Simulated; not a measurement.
Consider the surface energy of the Ru(0001) slab, the mean of its two faces. Reaction: 14 Ru (hcp) → cell A.

Cell A: a slab of Ru (hcp, P6₃/mmc) cut along (0001), 14 atoms, hexagonal cell of 2.72 Å (6.4 Å²), symmetry P-3m1, 27.8 Å thick under 16 Å of vacuum, in-plane vectors held at the crystal's; planes from bottom to top: Ru × 14; all atoms within 0.5 Å of the crystal's sites, so no reconstruction; spin state with PBE: run without spin, k-point mesh 20×20×1.
```yaml
crystal:
  lattice:
    - [2.72194, 0.00000, 0.00000]
    - [1.36097, 2.35727, 0.00000]
    - [0.00000, 0.00000, 44.02030]
  atoms:
    - { symbol: Ru, position: [0.66667, 0.66667, 0.18462] }
    - { symbol: Ru, position: [0.00000, 0.00000, 0.23148] }
    - { symbol: Ru, position: [0.66667, 0.66667, 0.28035] }
    - { symbol: Ru, position: [0.00000, 0.00000, 0.32937] }
    - { symbol: Ru, position: [0.66667, 0.66667, 0.37811] }
    - { symbol: Ru, position: [0.00000, 0.00000, 0.42678] }
    - { symbol: Ru, position: [0.66667, 0.66667, 0.47560] }
    - { symbol: Ru, position: [0.00000, 0.00000, 0.52440] }
    - { symbol: Ru, position: [0.66667, 0.66667, 0.57322] }
    - { symbol: Ru, position: [0.00000, 0.00000, 0.62189] }
    - { symbol: Ru, position: [0.66667, 0.66667, 0.67063] }
    - { symbol: Ru, position: [0.00000, 0.00000, 0.71965] }
    - { symbol: Ru, position: [0.66667, 0.66667, 0.76852] }
    - { symbol: Ru, position: [0.00000, 0.00000, 0.81538] }
```

Reference: Ru (hcp, P6₃/mmc), 2 atoms in the cell, a perfect crystal on lattice vectors that match the other cells'; spin state with PBE: run without spin, k-point mesh 20×20×11 on the run's own vectors.

All numbers come from an electronic-structure code, plane waves with PAW, the program's default PAW set, cutoff 420 eV, 500 eV for r2SCAN. The structures are at rest with PBE, within the held lattices; other levels are single points on them. Neutral cells; Fermi-Dirac smearing of at most 0.10 eV in the solids, energies taken to zero width. The lattices are those relaxed with PBE, so at other levels the solids can be strained, which adds to the spread. A dispersion term (D3(BJ), or D4 for r2SCAN) was computed beside these levels and is taken off wherever the name lacks it. Static lattices, no vibrational contributions. The structures are the rest points that the relaxations reached, not proven lowest. Values are for these cell sizes.

Q: Give the value at the level r2SCAN.

A: 2.85 J/m², for 14 Ru (hcp) → cell A.

Q: How does the value move with the functional and the dispersion term?

A: 
| Level | value (J/m²) | less r2SCAN |
|---|---|---|
| PBE+D3(BJ) | 3.46 | 0.61 |
| r2SCAN+D4 | 3.09 | 0.24 |

The levels span 0.61 J/m², from r2SCAN (2.85) to PBE+D3(BJ) (3.46). This span isn't the functional's alone, since only one of the two has a dispersion term; D4 by itself raises the r2SCAN value by 0.24 J/m².
